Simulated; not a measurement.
# A computed series for hypothetical P6_3/mmc HgI2: pressure series

Base system: HgI2 in the 2H-MoS2 type structure (space group P6_3/mmc, No. 194; a = 4.166 Å, c = 14.183 Å; a hypothetical phase, not in the database extracts checked).

Cell and atoms are relaxed at each pressure.

Computed with PBE-D3(BJ) (plane waves to 420 eV, PAW, no SOC), earlier PAW set.

Computed cases, in order: pressure −1 GPa; 0 GPa (base); pressure 3 GPa; pressure 7 GPa; pressure 15 GPa; pressure 30 GPa; pressure 50 GPa; pressure 75 GPa; pressure 100 GPa.

Task: Between which two neighbouring cases does the band gap open or close?

Result: Between 0 GPa (base) (0.34 eV) and pressure 3 GPa (zero). The whole series: pressure −1 GPa: 0.72 eV; 0 GPa (base): 0.34 eV; pressure 3 GPa: zero; pressure 7 GPa: zero; pressure 15 GPa: zero; pressure 30 GPa: zero; pressure 50 GPa: zero; pressure 75 GPa: zero; pressure 100 GPa: zero.

The mesh was chosen for an insulator and is coarse for the gapless case. From pressure 30 GPa on, the axis ratio c/a lies over 15 % above the base's, so the cell there is far from its starting form. With Hg and I present, leaving out spin-orbit coupling can change the band edges. Load acts through the strain it causes; cell and atoms are relaxed under it. Whether these cells are dynamically stable was not tested. Competing high-pressure phases were not computed. The final runs are not spin-polarised. A zero or small gap of HgI2 under pressure 3 GPa can be the functional's error rather than a property of the material.

The program is a quantum-chemistry and plane-wave code.
